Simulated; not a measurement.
Abridged output:

```
Relaxation: its limit of steps is 50 (relax.max_steps)
Pseudopotential: Sc, paw, valence charge 11
Pseudopotential: Pd, paw, valence charge 18
Crystal: 4 atoms, lattice volume = 60.139 Å³
Basis set: ecut = 420 eV, 1191 PW (Γ), exchange–correlation on 54×54×54 points (8 copies of the dense FFT grid, shifted against one another)
Bands: 39, of which v1, the nominal top of the filled ones, is band 33 counted from 1 (32 counted from 0)
Symmetry: 2 space group operations
k-points: 1688 of 3375
Functional: x = pbesol(κ = 0.804, μ = 0.12345679012345678), c = pbesol(β = 0.046)
SCF iter   1: F=—  HF=-22834.801921 eV  |F-HF|=—  |Δ(HF+E_count)|=         —  Δρ=1.48e-2  dr2=1.75e-1  ethr=1.77e-3  ⟨swp⟩=4.9  Hψ=224844  notcnv=0
SCF iter   2: F=—  HF=-22834.779833 eV  |F-HF|=—  |Δ(HF+E_count)|=   2.21e-2  Δρ=5.39e-3  dr2=3.02e-2  ethr=2.69e-4  ⟨swp⟩=1.0  Hψ=79338  notcnv=0
SCF 1 converged in 9 iterations: F = -22834.775396 eV  dr2 = 3.39e-11
relax step   1: F+E_penalty+E_count = -22834.77539558 eV  Δ(F+E_penalty+E_count) = +0.000e0 eV  max|allowed force component| = 0.000e0 eV/Å  Δτ_max = 0.0000 Å  (9 SCF iters, accepted)
SCF converged after 9 iterations
Free energy (F): -22834.775396 eV
Internal energy: -22834.693108 eV  (E = F + TS)
E sigma→0 (E₀):  -22834.734252 eV
Entropy (-TS):   -0.082288 eV (-20.572 meV/atom)
Fermi energy:    18.617346 eV
--- Forces (eV/Å), atoms counted from 1 ---
  atom   1  Sc     0.00000000     0.00000000     0.00000000
  atom   2  Pd     0.00000000     0.00000000     0.00000000
  atom   3  Pd     0.00000000     0.00000000     0.00000000
  atom   4  Pd     0.00000000     0.00000000     0.00000000
--- Stress (GPa, compression-positive) ---
        3.328289       3.715524      -0.416129
        3.715524       4.518509      -2.170229
       -0.416129      -2.170229       2.920784
  P = ⅓ Tr σ = 3.5892 GPa (35.892 kbar)
--- Relaxed structure (1 steps of the walk, 1 accepted, 0 SCFs on fresh bases) ---
  atoms:
    - { symbol: Sc, position: [0.0, 0.0, 0.0] }
    - { symbol: Pd, position: [0.4999999999999999, 0.49999999999999994, -1.734723475976807e-18] }
    - { symbol: Pd, position: [-6.505213034913027e-19, 0.49999999999999994, 0.49999999999999983] }
    - { symbol: Pd, position: [0.5, -8.673617379884035e-19, 0.49999999999999983] }
```

Problem. What was computed, and what are the main results?

Solution. ScPd3, 4 atoms in the cell, with Kohn–Sham DFT with the PBEsol functional, run with PAW and 420 eV plane waves, no SOC. The last SCF converged to F = -22834.775396 eV, or -5708.6938 eV per atom, at a pressure of 3.59 GPa. The total energy compares only with runs of the same code, potentials and settings.

The cells carry an imposed strain or load. No phonon test of stability was made. The final runs are not spin-polarised. The cell was made from ScPd3 in the Cu3Au type structure (space group Pm-3m, No. 221) by this change: strain tensor (xx, yy, zz, yz, xz, xy) = (−0.28, −1.44, −0.11, +1.03, +0.24, −1.72) %.

Keys are those of the program.
